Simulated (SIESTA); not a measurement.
A self-consistent single point of MoSeS (Amm2, 6 atoms in the cell) with SIESTA

Level of theory: SIESTA 5.4.2 with GGA PBEsol, numerical atomic orbitals DZP, PseudoDojo PBEsol standard norm-conserving potentials (rewritten from UPF to PSML).

Input as run:

```
# files in the folder: Mo.psml Se.psml S.psml (PseudoDojo PBEsol standard)
SystemName  MoSeS
SystemLabel moses

NumberOfAtoms                6
NumberOfSpecies              3
%block ChemicalSpeciesLabel
  1 42 Mo
  2 34 Se
  3 16 S
%endblock ChemicalSpeciesLabel
LatticeConstant              1.0 Ang
%block LatticeVectors
    19.398740000    0.000000000    0.000000000
     0.000000000    1.624485000    2.813980000
     0.000000000   -1.624485000    2.813980000
%endblock LatticeVectors
AtomicCoordinatesFormat      Bohr
%block AtomicCoordinatesAndAtomicSpecies
     0.000000000   -0.000000000    5.912484019  1
    18.329152881    0.000000000    3.541024147  1
    21.502662411    0.000000000    7.085770651  2
    15.155643352    0.000000000    7.085770651  2
     2.892340325    0.000000000    2.367418457  3
    33.765965438    0.000000000    2.367418457  3
%endblock AtomicCoordinatesAndAtomicSpecies

XC.functional                GGA
XC.authors                   PBEsol
PAO.BasisSize                DZP
PAO.EnergyShift              0.01 Ry
MeshCutoff                   350 Ry
%block kgrid.MonkhorstPack
    1   0   0  0.0
    0   7   0  0.0
    0   0   7  0.0
%endblock kgrid.MonkhorstPack
OccupationFunction           FD
ElectronicTemperature        10 K

MaxSCFIterations             150
SCF.Mixer.Method             Pulay
SCF.Mixer.Weight             0.25
SCF.Mixer.History            8
SCF.DM.Tolerance             1.0E-04
Diag.ParallelOverK           true
WriteForces                  true
```

Output (repeated stretches shortened):

```
reinit: Reading from file input.fdf

reinit: System Name: MoSeS
reinit: System Label: moses

coor:   Atomic-coordinates input format  =     Cartesian coordinates
coor:                                            (in Bohr units)

siesta: Atomic coordinates (Bohr) and species
siesta:      0.00000  -0.00000   5.91248  1        1
siesta:     18.32915   0.00000   3.54102  1        2
siesta:     21.50266   0.00000   7.08577  2        3
siesta:     15.15564   0.00000   7.08577  2        4
siesta:      2.89234   0.00000   2.36742  3        5
siesta:     33.76597   0.00000   2.36742  3        6

siesta: System type = bulk

initatomlists: Number of atoms, orbitals, and projectors:      6   100   108

siesta: ******************** Simulation parameters ****************************
redata: Spin configuration                          = none
redata: Time-Reversal Symmetry                      = T
redata: Number of Atomic Species                    =        3
redata: Mesh Cutoff                                 =   350.0000 Ry
redata: Net charge of the system                    =     0.0000 |e|
redata: Min. number of SCF Iter                     =        0
redata: Max. number of SCF Iter                     =      150
redata: SCF convergence failure will abort job
redata: SCF mix quantity                            = Hamiltonian
redata: Mix DM or H after convergence               =   F
redata: Recompute H after scf cycle                 =   F
redata: Mix DM in first SCF step                    =   T
redata: No kicks to SCF
redata: DM Mixing Weight for Kicks                  =     0.5000
redata: Require Harris convergence for SCF          =   F
redata: Harris energy tolerance for SCF             =     0.000100 eV
redata: Require DM convergence for SCF              =   T
redata: DM tolerance for SCF                        =     0.000100
redata: Require EDM convergence for SCF             =   F
redata: EDM tolerance for SCF                       =     0.001000 eV
redata: Require H convergence for SCF               =   T
redata: Hamiltonian tolerance for SCF               =     0.001000 eV
redata: Require (free) Energy convergence for SCF   =   F
redata: (free) Energy tolerance for SCF             =     0.000100 eV
redata: Using DFT-D3 dispersion                     =   F
redata: Using Saved Data (generic)                  =   F
redata: Method of Calculation                       = Diagonalization
redata: Electronic Temperature                      =    10.0000 K
redata: Number of TDED substeps                     =        3
redata: Dynamics option                             = Single-point calculation
redata: Save all siesta data in one NC              =   F
redata: ***********************************************************************

%block SCF.Mixers
  Pulay
%endblock SCF.Mixers

%block SCF.Mixer.Pulay
  # Mixing method
  method pulay
  variant stable

  # Mixing options
  weight 0.2500
  weight.linear 0.2500
  history 8
%endblock SCF.Mixer.Pulay

DM_history_depth set to one: no extrapolation allowed by default for geometry relaxation
Size of DM history Fstack: 1
Total number of electrons:    72.000000
Total ionic charge:    72.000000

* ProcessorY, Blocksize:    1  64

* Orbital distribution balance (max,min):   100   100

 Kpoints in:           28 . Kpoints trimmed:           25

siesta: k-grid: Number of k-points = 25
siesta: k-points from Monkhorst-Pack grid
siesta: k-cutoff (effective) =     9.699 Ang
siesta: k-point supercell and displacements
siesta: k-grid:     1     0     0      0.000
siesta: k-grid:     0     7     0      0.000
siesta: k-grid:     0     0     7      0.000

diag: Algorithm                                     = D&C
diag: Parallel over k                               =   F
diag: Use parallel 2D distribution                  =   F
diag: Parallel block-size                           = 64
diag: Parallel distribution                         =     1 x     1
diag: Used triangular part                          = Lower
diag: Absolute tolerance                            =  0.100E-15
diag: Orthogonalization factor                      =  0.100E-05
diag: Memory factor                                 =  1.0000

superc: Internal auxiliary supercell:     3 x     5 x     5  =      75
superc: Number of atoms, orbitals, and projectors:    450   7500   8100

                        Single-point calculation

superc: Internal auxiliary supercell:     3 x     5 x     5  =      75
superc: Number of atoms, orbitals, and projectors:    450   7500   8100

outcell: Unit cell vectors (Ang):
       19.398740    0.000000    0.000000
        0.000000    1.624485    2.813980
        0.000000   -1.624485    2.813980

outcell: Cell vector modules (Ang)   :   19.398740    3.249221    3.249221
outcell: Cell angles (23,13,12) (deg):     59.9949     90.0000     90.0000
outcell: Cell volume (Ang**3)        :    177.3537
new_DM -- step:     1
Initializing Density Matrix...

Attempting to read DM from file... Failed...
DM filled with atomic data:

InitMesh: MESH = 240 x 32 x 32 = 245760
InitMesh: Mesh cutoff (required, used) =   350.000   357.404 Ry

stepf: Fermi-Dirac step function

        iscf     Eharris(eV)        E_KS(eV)     FreeEng(eV)     dDmax    Ef(eV) dHmax(eV)
   scf:    1   -10929.243312   -10987.794565   -10987.794565  0.789279 -1.570726 24.004224
   scf:    2   -10974.119107   -11006.173880   -11006.173880  0.686718 -4.424646 13.605765
   scf:    3   -11013.135739   -11013.738667   -11013.738667  0.346289 -4.149892  3.658712
   scf:    4   -11014.196297   -11014.027387   -11014.027387  0.050623 -4.314567  1.091492
   scf:    5   -11014.134188   -11014.129877   -11014.129877  0.074806 -3.925849  0.676628
   scf:    6   -11013.806542   -11014.061093   -11014.061093  0.043032 -3.724658  1.518533
   [... 2 lines left out ...]
   scf:    9   -11014.157331   -11014.159013   -11014.159013  0.004729 -3.965057  0.109087
   scf:   10   -11014.159392   -11014.159352   -11014.159352  0.001630 -3.951964  0.013292
   scf:   11   -11014.159339   -11014.159353   -11014.159353  0.000352 -3.952493  0.012244
   scf:   12   -11014.159357   -11014.159357   -11014.159357  0.000190 -3.951998  0.000185
   scf:   13   -11014.159357   -11014.159357   -11014.159357  0.000007 -3.952025  0.000208

SCF Convergence by DM+H criterion
max |DM_out - DM_in|         :     0.0000066242
max |H_out - H_in|      (eV) :     0.0002075018
SCF cycle converged after 13 iterations

Using DM_out to compute the final energy and forces

siesta: E_KS(eV) =           -11014.1594

siesta: E_KS - E_eggbox =    -11014.1594

siesta: Atomic forces (eV/Ang):
     1    0.000073   -0.000000    0.000188
     2   -0.000121    0.000000   -0.004824
     3    0.589028    0.000000    0.000493
     4   -0.588907    0.000000    0.000493
     5    0.066430   -0.000000   -0.000534
     6   -0.066503   -0.000000   -0.000534
   Tot    0.000000    0.000000   -0.004718
   Max    0.589028
   Res    0.197572    sqrt( Sum f_i^2 / 3N )
   Max    0.589028    constrained

Stress tensor Voigt[x,y,z,yz,xz,xy] (kbar):      -19.97       15.95       15.33       -0.00        0.00       -0.00
(Free)E + p*V (eV/cell)   -11014.5766
Target enthalpy (eV/cell)   -11014.1594

siesta: Program's energy decomposition (eV):
siesta: Ebs     =     -2119.753845
siesta: Eions   =     14867.585606
siesta: Ena     =      2421.153959
siesta: Ekin    =      5700.563307
siesta: Enl     =     -2321.064090
siesta: Eso     =         0.000000
siesta: Edftu   =         0.000000
siesta: DEna    =        85.532174
siesta: DUscf   =         2.945055
siesta: DUext   =         0.000000
siesta: Ex      =     -1898.456217
siesta: Ec      =      -137.247939
siesta: Exc     =     -2035.704156
siesta: Eharris =    -11014.159357
siesta: Etot    =    -11014.159357
siesta: FreeEng =    -11014.159357

siesta: Atomic forces (eV/Ang):
siesta:      1    0.000073   -0.000000    0.000188
siesta:      2   -0.000121    0.000000   -0.004824
siesta:      3    0.589028    0.000000    0.000493
siesta:      4   -0.588907    0.000000    0.000493
siesta:      5    0.066430   -0.000000   -0.000534
siesta:      6   -0.066503   -0.000000   -0.000534
siesta: ----------------------------------------
siesta:    Tot    0.000000    0.000000   -0.004718

siesta: Stress tensor (static) (eV/Ang**3):
siesta:    -0.012465   -0.000000    0.000000
siesta:    -0.000000    0.009957   -0.000000
siesta:     0.000000   -0.000000    0.009567

siesta: Cell volume =        177.353690 Ang**3

siesta: Pressure (static):
siesta:                Solid            Molecule  Units
siesta:          -0.00002563         -0.00004399  Ry/Bohr**3
siesta:          -0.00235287         -0.00403927  eV/Ang**3
siesta:          -3.76971769         -6.47161754  kBar
```

The run converged in 13 iterations.

The starting cell comes from a database of computed structures (which also holds hypothetical and non-ambient phases and stackings), without a prior relaxation at this level. It stacks separate MoS2 and MoSe2 sheets in turn (not Janus layers with S on one side and Se on the other), with gaps between them much wider than in real layered crystals, so the volume, stress and pressure aren't those of a real bulk phase. Values carry the incompleteness of an atom-centred basis.

Cost on one core of a shared machine: roughly 40 s.
